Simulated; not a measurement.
Start from MoSi₂ (space group I4/mmm, No. 139; relaxed with 0.1 eV smearing).

```yaml
crystal:
  lattice:
    - [-1.60843, 1.60843, 3.93738]
    - [1.60843, -1.60843, 3.93738]
    - [1.60843, 1.60843, -3.93738]
  atoms:
    - { symbol: Mo, position: [0.00000, 0.00000, 0.00000] }
    - { symbol: Si, position: [0.33507, 0.33507, 0.00000] }
    - { symbol: Si, position: [0.66493, 0.66493, 0.00000] }
```

Cartesian axes are those of the cell as printed.

Method: plane-wave PAW DFT at the PBE level (unnamed code 420 eV), no SOC, earlier PAW set.

The change: the cell is compressed by 1.64 % along x with no lateral relaxation, atoms relaxed at fixed cell.

Task: Predict the stress tensor and what it implies for the stiffness.

Result: Stress of the strained cell less that of the base (GPa, compression positive):
```
    6.7     0.0     0.0
    0.0     2.0     0.0
    0.0     0.0     1.5
```

Then −Δσ_ii/ε with ε = -0.0164 gives secant stiffness values (nonlinear terms included at this strain): C11 ≈ 408 GPa, C12 ≈ 119 GPa and C13 ≈ 94 GPa.

As a check, the harmonic strain energy −½ V₀ Δσ:ε is 4.6 meV/atom; the computed energy rise is 4.6 meV/atom.

Whether these cells are dynamically stable was not tested. All final runs are without spin polarisation.
